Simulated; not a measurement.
Base system: Fe in the bcc (W type) structure (space group Im-3m, No. 229; ferromagnetic).

```xyz
1
Lattice="-1.4323 1.4323 1.4323 1.4323 -1.4323 1.4323 1.4323 1.4323 -1.4323" Properties=species:S:1:pos:R:3 pbc="T T T"
Fe     0.0000     0.0000     0.0000
```

The other end (x = 1) is Ru in the bcc (W type) structure (space group Im-3m, No. 229; a hypothetical phase, not in the database extracts checked): 13.93 Å³/atom, gap zero; this end may not be an ambient phase.

All numbers come from r2SCAN (plane waves to 500 eV, PAW, scalar-relativistic without spin-orbit coupling).

Before the change:

| Item | Value |
|---|---|
| Shortest interatomic distance | 2.481 Å |
| Largest site moment | 2.79 μB |

It is then changed as follows: Ru replaces 50.0 % of the Fe, ordered in a cell of 4 atoms (starting symmetry Cmme) and fully relaxed.

Starting cell:

```
CELL_PARAMETERS angstrom
     -1.47514     1.47514    -1.47514
      1.47514    -1.47514    -1.47514
     -5.90057    -5.90057     0.00000
ATOMIC_POSITIONS crystal
  Ru 0.00000 0.00000 0.00000
  Ru 0.50000 0.50000 0.75000
  Fe 0.00000 0.00000 0.50000
  Fe 0.50000 0.50000 0.25000
```

What does the calculation give for the mixing energy after the change?

The mixing energy is -0.12 eV/atom (to 0.01 eV only: unlike meshes or grids) (against an end that may be hypothetical).

Predict the new shortest interatomic distance.

The shortest interatomic distance falls by 0.034 Å (2.481 Å → 2.447 Å).

What happens to the largest site moment?

The largest site moment goes up by 0.17 μB (2.79 μB → 2.96 μB).

The magnetic state is the one reached from the starting moments; the real material's order can differ, and small cells can't hold many antiferromagnetic ones. Each cell is one ordered arrangement of few atoms, which overstates ordering effects compared with a random alloy. Stability against distortions was not tested. Spin-polarised in the final run: FeRu and base; the other runs are not. Ru has a high density of states at the Fermi level and may be magnetic at this level.

The program is a first-principles code.
